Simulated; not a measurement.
Consider the following.

```xyz
4
Lattice="5.6673 0.0000 0.0000 2.8337 4.9081 0.0000 2.8337 -1.6360 2.2557" Properties=species:S:1:pos:R:3 pbc="T T T"
Ti     0.0000     0.0000     0.0000
Pt     1.4168     2.4540     0.0000
Pt     2.8337     0.0000     0.0000
Pt     4.2505     2.4540     0.0000
```

No spin polarisation.

Computed with PBE/PAW, no spin-orbit coupling. Settings: 15×15×15 k-points, 0.1 eV Fermi–Dirac smearing.

Task: What pressure (mean of the normal stresses, compression positive) does the calculation give?

Result: -4.1 GPa.

Task: What band gap does the calculation give?

Result: Zero.

The cells carry an imposed strain or load. Stability against distortions was not tested. The final runs are not spin-polarised. The cell was made from TiPt3 in the Cu3Au type structure (space group Pm-3m, No. 221) by this change: biaxial strain +1.50 %, plane normal [111], relaxed out of plane.
